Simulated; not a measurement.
For L1₀ (CuAu-type) FePt, PBE-D3(BJ) (plane waves, PAW) gives:

```
Quantity                     Value
------------------  --------------
lattice constant a         2.703 Å
c axis length              3.724 Å
formation enthalpy  -0.202 eV/atom
Fe site moment             2.93 μB
```

### Question
What does r²SCAN (PAW) give for the same quantities?

### Answer

- lattice constant a: 2.732 Å (increases by 1.1 %)
- lattice parameter c: 3.727 Å (practically unchanged)
- formation enthalpy: -0.340 eV/atom (moves by -0.138 eV/atom)
- Fe site moment: 3.29 μB (goes up by 0.36 μB)

For comparison: lattice constant a 2.727 Å (measured, room temperature, not corrected to a static lattice, P4/mmm two-atom cell, a_fct/√2; as tabulated in Sawada et al. (2023), arXiv:2212.12065); lattice parameter c 3.726 Å (measured, room temperature, no zero-point or thermal correction, 0.1 GPa; as tabulated in Sawada et al. (2023), arXiv:2212.12065); formation enthalpy -0.238 ± 0.02 eV/atom (measured, 298 K, copied from a table, unchecked, no zero-point or thermal correction; as tabulated in Wang et al. (2021), doi:10.1038/s41598-021-94550-5).

Changes are worked out from the printed values.

Unless a cell is named, each level is at its own relaxed cell (PBE-D3(BJ) 13.61, r²SCAN 13.91 Å³/atom).

Levels without +SOC leave out spin–orbit coupling, which shifts energies and cells of such heavy elements.

Spin-polarised runs: PBE-D3(BJ) (parallel moments), r²SCAN (parallel moments).

The program's density-functional and Hartree–Fock values are scalar-relativistic unless marked +SOC, with PAW data made under PBE.

The program is a code for electronic structure.
